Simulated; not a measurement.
The reference is PbTiO3 in the cubic perovskite structure (space group Pm-3m, No. 221).

Space group Pm-3m (No. 221); a = b = c = 3.936 Å, α = β = γ = 90.00°

```tsv
atom	site	symmetry	x	y	z
Pb	1a	m-3m	0.0000	0.0000	0.0000
Ti	1b	m-3m	0.5000	0.5000	0.5000
O	3c	4/mm.m	0.0000	0.5000	0.5000
```

Method: r2SCAN (PAW, no spin-orbit coupling), earlier PAW set.

Before the change:

The band gap comes out as 1.93 eV.

It is then changed as follows: every lattice vector is shortened by 1.05 %; the atoms relax in the strained cell.

Task: Estimate the effect on the band gap and energy relative to the base.

Result: The band gap shrinks by 0.04 eV, from 1.93 eV to 1.89 eV; the energy rises by 7.5 meV/atom.

With Pb present, leaving out spin-orbit coupling can change the band edges. No phonon test of stability was made. All final runs are without spin polarisation. Many cubic perovskites are stable only at high temperature; tilts and polar distortions were not tested. This is not the structure that PbTiO3 has at room temperature and ambient pressure.
